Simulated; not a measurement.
**Cl on the 1x1 (101) surface of anatase TiO2 (cut with top plane O), one in a 2x1 cell, started at the site 'bridge O-O (span 2.8 Å)'**

Level of theory: PBE (plane waves to 420 eV, PAW).

Set-up: 37 atoms, 9.4 Å thick at the start under the adsorbate (thin: gaps and levels are the slab's own); mesh 3x4x1; 0.01 eV smearing; dipole correction on; 14 atoms held, the rest relaxed; no symmetry held; spin-polarised, ending with about 1.0 μB a cell; orders that need a larger cell were not tried, no spin-orbit, no U, no dispersion correction. At the end it is bonded to Ti. In PBE it is, or lies within 0.03 eV of, the lowest of the starts that converged.

```
Item                                                                                                                                              Value
--------------------------------------------------------------------------------------  ---------------------------------------------------------------
adsorption energy against ½ Cl2(g)                                                                                                              0.92 eV
gap of the slab on its k-mesh                                                                                                                   0.92 eV
highest filled level below the top vacuum level                                                                                                 7.83 eV
change of the step from the bottom to the top vacuum level, against the clean slab                                                              0.40 eV
energy released by relaxation                                                                                                                   0.61 eV
height of the binding atom over the mean of the host atoms within 0.3 Å of the top one                                                          1.714 Å
magnetic moment of the cell                                                                                                                     1.00 μB
nearest host atoms of the binding atom                                                                           O at 2.35 Å, Ti at 2.55 Å, O at 3.16 Å
largest move of a host atom                                                                                                                      0.10 Å
note                                                                                    in the relaxation the adsorbate left its starting site by 1.0 Å
cost                                                                                                             about 50 core-minutes (a rough figure)
```

A negative adsorption energy means that the adsorbate is more stable on the surface than in its reference.
